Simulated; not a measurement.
## NiGe (0 1 0) on Si0.75Ge0.25, ordered (0 0 1), P on 1 of 2 substrate sites at each interface (film strained to the substrate, faces as cut)

A periodic stack without vacuum, NiGe (0 1 0) on Si0.75Ge0.25, ordered (0 0 1), P on 1 of 2 substrate sites at each interface (film strained to the substrate, faces as cut): substrate slab Ge5Si15P2, film Ni12Ge12, surface cells [[0, -1], [1, 0]] and [[1, 0], [0, 1]], film strained by -5.3 and +2.6 %, faces Si/Si and GeNi/GeNi as cut (like faces can put a slab off its formula).

The start was prepared with a machine-learned potential, and the result is one local minimum, with the in-plane cell held and forces under 0.04 eV/Å; the film can end far from its bulk form.

All values below come from PBE (plane waves to 420 eV, PAW). Scalar-relativistic, without spin–orbit coupling; the runs are not spin-polarised; PBE gaps are too small against experiment. Its k-point mesh 5×5×1, Fermi–Dirac width 0.05 eV.

```
Item                                                                                       Result
--------------------------------------------------------------------------------  ---------------
interface area                                                                            30.6 Å²
period                                                                                    26.07 Å
gaps between the outermost planes at the two interfaces                           1.40 and 1.41 Å
Ni–P contacts across the interfaces within 1.22 times the sum of covalent radii    4, mean 2.25 Å
Ni–Si contacts across the interfaces within 1.22 times the sum of covalent radii   2, mean 2.30 Å
Ge–Si contacts across the interfaces within 1.22 times the sum of covalent radii   2, mean 2.50 Å
hole barrier (PBE)                                                                        0.15 eV
electron barrier (PBE)                                                                    0.23 eV
```

```yaml
crystal:
  lattice:
    - [5.53149, -0.00185, -0.11446]
    - [-0.00037, 5.53214, -0.09457]
    - [-1.90978, -2.30853, 26.16073]
  atoms:
    - { symbol: Ge, position: [0.96661, 0.97841, 0.19109] }
    - { symbol: Si, position: [0.45854, 0.47365, 0.18901] }
    - { symbol: P, position: [0.61819, 0.17474, 0.03330] }
    - { symbol: Si, position: [0.16121, 0.59532, 0.02829] }
    - { symbol: Ge, position: [0.41523, 0.90825, 0.08361] }
    - { symbol: Si, position: [0.90339, 0.42373, 0.08406] }
    - { symbol: Si, position: [0.18406, 0.20033, 0.13525] }
    - { symbol: Si, position: [0.69450, 0.69783, 0.13890] }
    - { symbol: Ge, position: [0.05297, 0.08264, 0.40124] }
    - { symbol: Si, position: [0.56039, 0.57982, 0.40305] }
    - { symbol: Si, position: [0.73434, 0.25885, 0.24300] }
    - { symbol: Si, position: [0.23711, 0.74491, 0.24315] }
    - { symbol: Ge, position: [0.50972, 0.02709, 0.29618] }
    - { symbol: Si, position: [0.00953, 0.52901, 0.29604] }
    - { symbol: Si, position: [0.28419, 0.31179, 0.34917] }
    - { symbol: Si, position: [0.78263, 0.79747, 0.34908] }
    - { symbol: Si, position: [0.83419, 0.36038, 0.45679] }
    - { symbol: Si, position: [0.32600, 0.85462, 0.45341] }
    - { symbol: Ge, position: [0.60521, 0.12008, 0.50890] }
    - { symbol: Si, position: [0.11510, 0.63405, 0.50773] }
    - { symbol: P, position: [0.39838, 0.43668, 0.55895] }
    - { symbol: Si, position: [0.86075, 0.86233, 0.56432] }
    - { symbol: Ni, position: [0.20660, 0.18222, 0.69936] }
    - { symbol: Ni, position: [0.20909, 0.51493, 0.63004] }
    - { symbol: Ni, position: [0.66994, 0.63837, 0.61814] }
    - { symbol: Ni, position: [0.69717, 0.05033, 0.69237] }
    - { symbol: Ge, position: [0.01795, 0.76862, 0.69188] }
    - { symbol: Ge, position: [0.34532, 0.94301, 0.62520] }
    - { symbol: Ge, position: [0.89827, 0.23394, 0.62751] }
    - { symbol: Ge, position: [0.53019, 0.46219, 0.69436] }
    - { symbol: Ni, position: [0.25849, 0.24661, 0.82982] }
    - { symbol: Ni, position: [0.25121, 0.58611, 0.76225] }
    - { symbol: Ni, position: [0.75729, 0.71312, 0.76262] }
    - { symbol: Ni, position: [0.76593, 0.11993, 0.83013] }
    - { symbol: Ge, position: [0.09049, 0.83701, 0.83014] }
    - { symbol: Ge, position: [0.43589, 0.99032, 0.76310] }
    - { symbol: Ge, position: [0.92578, 0.30337, 0.76216] }
    - { symbol: Ge, position: [0.58041, 0.52272, 0.82945] }
    - { symbol: Ni, position: [0.34646, 0.31465, 0.97417] }
    - { symbol: Ni, position: [0.31835, 0.65357, 0.89989] }
    - { symbol: Ni, position: [0.81026, 0.77832, 0.89305] }
    - { symbol: Ni, position: [0.80644, 0.18004, 0.96238] }
    - { symbol: Ge, position: [0.11838, 0.90171, 0.96504] }
    - { symbol: Ge, position: [0.48627, 0.06311, 0.89794] }
    - { symbol: Ge, position: [0.99802, 0.37222, 0.90062] }
    - { symbol: Ge, position: [0.66932, 0.61258, 0.96689] }
```
